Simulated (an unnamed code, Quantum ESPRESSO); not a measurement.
A Quantum ESPRESSO input for a self-consistent single point of SrIr2 (Fd-3m, 6 atoms in the cell) (DFT, LDA (PZ), plane waves, GBRV 1.5 ultrasoft (LDA) pseudopotentials):

```fortran
&control
 calculation = 'scf',
 prefix = 'srir2',
 outdir = './tmp',
 pseudo_dir = './',
 tprnfor = .true.,
 tstress = .true.,
/
&system
 ibrav = 2,
 celldm(1) = 14.1632025068,
 nat = 6,
 ntyp = 2,
 ecutwfc = 40,
 ecutrho = 320,
 occupations = 'smearing',
 smearing = 'gauss',
 degauss = 0.0099958,
/
&electrons
 conv_thr = 1.0d-10,
 mixing_beta = 0.7,
/
ATOMIC_SPECIES
Sr    87.6200  sr_lda_v1.uspp.F.UPF
Ir   192.2170  ir_lda_v1.2.uspp.F.UPF
ATOMIC_POSITIONS crystal
Sr    0.2500000000    0.2500000000    0.2500000000
Sr    0.0000000000    0.0000000000    0.0000000000
Ir    0.6250000000    0.1250000000    0.6250000000
Ir    0.6250000000    0.6250000000    0.6250000000
Ir    0.1250000000    0.6250000000    0.6250000000
Ir    0.6250000000    0.6250000000    0.1250000000
K_POINTS automatic
9 9 9  0 0 0
```

Problem. Translate this input to the unnamed code.

Solution. This is the input that was run; spellings and numerical settings could be chosen otherwise.

Unnamed-code input:
```yaml
# SrIr2
crystal:
  lattice:
    - [0.000000, 3.747422, 3.747422]
    - [3.747422, 0.000000, 3.747422]
    - [3.747422, 3.747422, 0.000000]
  atoms:
    - { symbol: Sr, position: [0.250000, 0.250000, 0.250000] }
    - { symbol: Sr, position: [0.000000, 0.000000, 0.000000] }
    - { symbol: Ir, position: [0.625000, 0.125000, 0.625000] }
    - { symbol: Ir, position: [0.625000, 0.625000, 0.625000] }
    - { symbol: Ir, position: [0.125000, 0.625000, 0.625000] }
    - { symbol: Ir, position: [0.625000, 0.625000, 0.125000] }
basis:
  ecutwfc: 420.0
kpoints:
  mp_grid:
    grid: [9, 9, 9]
hamiltonian:
  xc: lda
  pseudopotentials:
    paw: { folder: ./paw }
    kind: paw
scf:
  occupations:
    method: gaussian
    width: 0.136
output:
  forces: true
  eigenvalues: true
  stress: true
```

Basis, cutoffs, solver keys and any potentials are the target program's own. This input uses DFT, LDA (PW92), plane waves, PAW files made with PBE. LDA parametrisations can differ slightly between programs. Both were run: pressure 6.32 GPa in Quantum ESPRESSO and 6.73 in the unnamed code. The unnamed code's pressure is the one without its finite-basis correction.

On the unnamed code: the starting cell comes from a database of computed structures (which also holds hypothetical and non-ambient phases and stackings), without a prior relaxation at this level. Its lattice was rescaled by a random factor within 2.5 % of one. For this run, on top of that: lattice scaled by 0.98. Spin polarisation is off. With a pressure of about 7 GPa the cell is away from its equilibrium volume at this level.

On Quantum ESPRESSO: the starting cell comes from a database of computed structures (which also holds hypothetical and non-ambient phases and stackings), without a prior relaxation at this level. Its lattice was rescaled by a random factor within 2.5 % of one. For this run, on top of that: lattice scaled by 0.98. Spin polarisation is off. With a pressure of about 6 GPa the cell is away from its equilibrium volume at this level.
